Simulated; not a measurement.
Base system: La2O3 (space group P-3m1, No. 164; a = 3.9404 Å, c = 6.1883 Å).

(Cell as relaxed with PBE.)

Levels (PAW, earlier PAW set): PBE (420 eV, scalar-relativistic without spin-orbit coupling); PBEsol (420 eV, spin-orbit coupling left out).

Each level relaxes its own structure.

```tsv
base	PBE	PBEsol
volume per atom	16.64 Å³	15.96 Å³
lattice parameter a	3.940 Å	3.906 Å
band gap	3.83 eV	3.77 eV
```

The change: every O is replaced by S, then cell and atoms are relaxed.

| quantity | PBE | PBEsol |
|---|---|---|
| shift of the gap caused by the change | -1.58 eV | … |
| gap character | indirect, Γ → M | … |
| volume per atom | 26.89 Å³ | … |

Question: Predict the PBEsol column.

Answer: 
- shift of the gap caused by the change, PBEsol: -1.66 eV
- gap character, PBEsol: direct at Γ
- volume per atom, PBEsol: 25.55 Å³

PBE's shift of the gap caused by the change lies 0.08 eV above PBEsol's; they disagree on the gap character; PBE's volume per atom lies 1.34 Å³ above PBEsol's (5.2 %). Neither level is exact; PBEsol is the comparison here, not a measurement.

Whether these cells are dynamically stable was not tested. As relaxed here, La2S3 is a hypothetical phase, not in the database extracts checked.
